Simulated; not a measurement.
Consider MgS in the rock salt structure (space group Fm-3m, No. 225; a = 5.230 Å). Axes: x, y, z lie along the cube axes.

Level of theory: PBE (plane waves to 420 eV, PAW, no SOC).

Before the change:

- Band gap = 2.76 eV
- Smallest direct gap = 3.60 eV

Modification: biaxial strain +1.67 %, plane normal [111], relaxed out of plane (Cartesian); in-plane vectors clamped, the third vector and the atoms free.

### Question
Predict the new band gap, smallest direct gap and in-plane stress.

### Answer
The band gap shrinks by 0.21 eV to 2.55 eV; the smallest direct gap decreases by 0.34 eV (3.60 eV → 3.26 eV); the mean in-plane stress (compression positive) amounts to -2.6 GPa.

Whether these cells are dynamically stable was not tested.

The program is a quantum-chemistry and plane-wave code.
